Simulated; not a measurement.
A periodic model of amorphous Ti₄Zr₄Hf₄Nb₄Ta₄O₄₄:

```
CELL_PARAMETERS angstrom
      9.25191    -0.11847    -0.03099
     -0.11847     9.79114    -0.28329
     -0.03099    -0.28329     9.40612
ATOMIC_POSITIONS crystal
  Ti 0.07844 0.98596 0.58385
  Ti 0.71622 0.12294 0.65713
  Ti 0.52794 0.32349 0.05074
  Ti 0.01609 0.29187 0.71149
  Zr 0.45126 0.99431 0.48859
  Zr 0.28644 0.66349 0.50202
  Zr 0.33262 0.54253 0.84887
  Zr 0.71661 0.99055 0.01281
  Hf 0.14442 0.66275 0.13125
  Hf 0.98991 0.65836 0.70607
  Hf 0.32672 0.20252 0.78668
  Hf 0.22163 0.30472 0.41612
  Nb 0.69234 0.47719 0.80624
  Nb 0.09869 0.91461 0.93846
  Nb 0.80938 0.81832 0.35720
  Nb 0.47303 0.77987 0.18297
  Ta 0.56781 0.35788 0.43693
  Ta 0.94220 0.47444 0.34221
  Ta 0.11657 0.31785 0.08468
  Ta 0.65297 0.77430 0.68122
  O  0.45781 0.95159 0.27817
  O  0.16706 0.20275 0.23551
  O  0.04564 0.71765 0.93346
  O  0.80388 0.71110 0.55344
  O  0.18794 0.87182 0.10727
  O  0.35940 0.65026 0.04344
  O  0.23857 0.02267 0.84665
  O  0.32189 0.26668 0.00683
  O  0.02229 0.86933 0.72225
  O  0.41019 0.20398 0.44000
  O  0.50657 0.37005 0.23490
  O  0.04576 0.24494 0.89742
  O  0.56724 0.84242 0.02153
  O  0.15255 0.49067 0.99402
  O  0.36881 0.46909 0.47298
  O  0.73547 0.26867 0.77502
  O  0.47855 0.37688 0.84184
  O  0.74556 0.45463 0.37362
  O  0.53076 0.63340 0.78802
  O  0.78078 0.93109 0.21418
  O  0.67814 0.20354 0.48641
  O  0.92424 0.11806 0.64731
  O  0.92804 0.35749 0.16896
  O  0.78431 0.66926 0.80967
  O  0.25166 0.90649 0.52148
  O  0.61776 0.44966 0.61217
  O  0.93959 0.66727 0.25974
  O  0.15818 0.46721 0.26136
  O  0.17954 0.16667 0.59886
  O  0.49283 0.10370 0.68630
  O  0.70138 0.94435 0.78739
  O  0.21491 0.37817 0.73117
  O  0.06539 0.60888 0.50191
  O  0.67389 0.92979 0.51168
  O  0.67604 0.45486 0.00111
  O  0.01058 0.34517 0.47713
  O  0.91644 0.45963 0.74078
  O  0.93551 0.00743 0.99082
  O  0.61560 0.16164 0.03926
  O  0.97130 0.92205 0.43145
  O  0.47259 0.77421 0.57340
  O  0.22517 0.65961 0.72009
  O  0.29519 0.71307 0.29738
  O  0.62239 0.71155 0.28657
```

Methods: PBE, scalar-relativistic without spin-orbit coupling; r2SCAN, scalar-relativistic without spin-orbit coupling; HSE06, scalar-relativistic without spin-orbit coupling. Neutral PBE cell, relaxed at the zone centre; sampling for its pressure and energy: a 2×2×2 Γ-centred mesh; Fermi-Dirac width 0.02 eV; no spin polarisation. Exact exchange is cut at the faces of this 9 Å cell, which leaves hybrid gaps a finite-size error.

A CHGNet melt-quench gave the starting glass, which DFT then relaxed. O atoms were pushed apart under 1.9 Å during the dynamics, to hinder bonds among them. The hot cell started wider than the set density and was brought back towards it in steps. It is the lowest in DFT energy of 2 quenches. It is a model cell: composition and starting density were chosen by hand, and all elements were melted together. No dispersion term was used. Its density started from a set value of 6.13 and ended at 5.99 g/cm³. The quench (nominally 300 K/ps over its main leg) was far faster than any real one, so the model tends to hold more defects than a real film. Values belong to this one cell and scatter from quench to quench. Volume and shape were free in the relaxation.

Q: Give the pressure and the spacing of the highest filled and lowest empty levels.

A: 
```json
{
 "Pressure on a 2×2×2 Γ-centred mesh": "0.02 GPa",
 "Largest force and stress component on that mesh (the relaxation ran on the zone centre alone)": "0.12 eV/Å and 0.1 GPa",
 "Level gap on a 2×2×2 Γ-centred mesh (PBE)": "2.77 eV",
 "Level gap at the zone centre (PBE)": "2.80 eV",
 "Level gap at the zone centre (r2SCAN)": "3.16 eV",
 "Level gap at the zone centre (HSE06)": "4.30 eV",
 "Distance between the nearest levels spread over more than a fifth of the atoms or a third of the atoms of their main element (six at least) (PBE, zone centre)": "2.99 eV"
}
```

Q: At PBE and the zone centre, how localised are the states just below and above the Fermi level (participation number: the atoms over which a state spreads)?

A: The highest filled state is spread over 9.8 atoms' worth, largest on O28, with weights by element (charge in smoothed Voronoi cells) O 0.95, Ti 0.01, Ta 0.01. The lowest empty state is spread over 6.8 atoms' worth, largest on Ti4, with weights by element (charge in smoothed Voronoi cells) Ti 0.46, O 0.24, Nb 0.22.

At PBE the levels at the filled edge of the gap are localised (band-tail or defect states).

Bonds are counted up to Ti-Ti 3.12 Å, Ti-Zr 3.27 Å, Ti-Hf 3.23 Å, Ti-Nb 3.12 Å, Ti-Ta 3.12 Å, Ti-O 2.49 Å, Zr-Zr 3.41 Å, Zr-Hf 3.38 Å, Zr-Nb 3.27 Å, Zr-Ta 3.27 Å, Zr-O 2.65 Å, Hf-Hf 3.34 Å, Hf-Nb 3.23 Å, Hf-Ta 3.23 Å, Hf-O 2.65 Å, Nb-Nb 3.12 Å, Nb-Ta 3.12 Å, Nb-O 2.53 Å, Ta-Ta 3.12 Å, Ta-O 2.60 Å, O-O 1.58 Å. Two cations that share two anions don't count as bonded, nor two that share one unless they lie closer than Ti-Ti 3.04 Å, Ti-Zr 3.18 Å, Ti-Hf 3.15 Å, Ti-Nb 3.04 Å, Ti-Ta 3.04 Å, Zr-Zr 3.32 Å, Zr-Hf 3.28 Å, Zr-Nb 3.18 Å, Zr-Ta 3.18 Å, Hf-Hf 3.25 Å, Hf-Nb 3.15 Å, Hf-Ta 3.15 Å, Nb-Nb 3.04 Å, Nb-Ta 3.04 Å, Ta-Ta 3.04 Å.
